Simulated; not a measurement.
A zone-centre phonon calculation of TiRh3 (Pm-3m, 4 atoms in the cell) with the program.

Method of the run: LDA (PW92), default PAW files made with PBE (plane waves).

```yaml
crystal:
  lattice:
    - [3.80684, 0.00000, 0.00000]
    - [0.00000, 3.80684, 0.00000]
    - [0.00000, 0.00000, 3.80684]
  atoms:
    - { symbol: Ti, position: [0.00000, 0.00000, 0.00000] }
    - { symbol: Rh, position: [0.50000, 0.50000, 0.00000] }
    - { symbol: Rh, position: [0.00000, 0.50000, 0.50000] }
    - { symbol: Rh, position: [0.50000, 0.00000, 0.50000] }
```

Reference input (self-consistent single point, DFT, LDA (PW92), plane waves, default PAW files made with PBE): basis.ecutwfc = 420 eV; kpoints.mp_grid.grid = 9 9 9; hamiltonian.xc = lda; hamiltonian.pseudopotentials = {kind: paw} (the program's default PAW files); scf.occupations.method = fermi_dirac; scf.occupations.width = 0.1 eV. This run's input differs from it in these lines:

Input:
```diff
@@ -13,3 +13,3 @@
 kpoints:
-  mp_grid: { grid: [9, 9, 9] }
+  mp_grid: { grid: [12, 12, 12] }
 hamiltonian:
@@ -19,6 +19,5 @@
   occupations: { method: fermi_dirac, width: 0.1 eV }
-output:
-  forces: true
-  eigenvalues: true
-  stress: true
+phonons:
+  method: dfpt
+  qmesh: [1, 1, 1]
```

Output, abridged:

```
SCF iter   1: F=—  HF=-21288.923598 eV  |F-HF|=—  |Δ(HF+E_count)|=         —  Δρ=1.87e-2  dr2=2.83e-1  ethr=1.77e-3  ⟨swp⟩=4.7  Hψ=40507  notcnv=0
all-band conjugate gradients solve this SCF's bands
preconditioner: auto → Kerker (q_TF=auto, 2.789 Å⁻¹)
SCF iter   2: F=—  HF=-21288.902516 eV  |F-HF|=—  |Δ(HF+E_count)|=   2.11e-2  Δρ=8.91e-3  dr2=6.90e-2  ethr=4.50e-4  ⟨swp⟩=1.0  Hψ=15782  notcnv=0
   [... lines left out ...]
SCF iter   7: F=—  HF=-21288.895299 eV  |F-HF|=—  |Δ(HF+E_count)|=   9.60e-9  Δρ=3.00e-6  dr2=6.36e-9  ethr=1.19e-10  ⟨swp⟩=2.1  Hψ=19134  notcnv=0
SCF iter   8: F=—  HF=-21288.895299 eV  |F-HF|=—  |Δ(HF+E_count)|=   1.21e-9  Δρ=8.46e-7  dr2=4.53e-10  ethr=1.01e-11  ⟨swp⟩=2.4  Hψ=20374  notcnv=0
SCF iter   9: F=—  HF=-21288.895299 eV  |F-HF|=—  |Δ(HF+E_count)|=  1.24e-10  Δρ=1.97e-7  dr2=1.82e-11  ethr=1.00e-12  ⟨swp⟩=2.0  Hψ=18235  notcnv=0
SCF iter  10: F=-21288.895299 eV  HF=-21288.895299 eV  |F-HF|=7.28e-12  |Δ(HF+E_count)|=  7.28e-12  Δρ=4.14e-8  dr2=1.00e-12  ethr=1.00e-12  ⟨swp⟩=5.0  Hψ=51487  notcnv=0
SCF 1 converged in 10 iterations: F = -21288.895299 eV  dr2 = 1.00e-12
DFPT response loops at Γ: preconditioner auto → Kerker (q_TF=auto, 2.789 Å⁻¹) (partly filled bands, converged f_vac=0.000) …
the response loops of the zone centre start from zero, take more passes and end by a threshold …
Free energy (F): -21288.895299 eV
Internal energy: -21288.776996 eV  (E = F + TS)
E sigma→0 (E₀):  -21288.836148 eV
Entropy (-TS):   -0.118303 eV (-29.576 meV/atom)
Fermi energy:    20.537173 eV
   [... lines left out ...]
  largest difference from the sums on the solved wave vectors: F 5.26e-1 eV, S 7.84e-4 and C_V 2.58e-4 eV/K
  zero-point energy: 0.116232 eV/cell   skipped modes (ω ≤ 0): 3   left out of the sums: 6.10e-5 of the cell's modes …
```

The run converged in 10 iterations. 

Summary of the result:
* **Free energy E − TS (on the zero of these files)**: -21288.8953 eV
* **Fermi level (on the code's own zero)**: 20.54 eV
* **Zone-centre frequencies (cm⁻¹; negative means imaginary)**: 0, 0, 0, 164, 164, 164, 171, 171, 171, 212, 212, 212

The starting cell comes from a database of computed structures (which also holds hypothetical and non-ambient phases and stackings), without a prior relaxation at this level. Its lattice was rescaled by up to half a per cent. Spin polarisation is off. The zero-point energy in the output is interpolated from force constants of a 1×1×1 supercell (zone centre only), so it is not a converged value for the crystal.

Cost on one core of a shared machine: roughly 5 min.
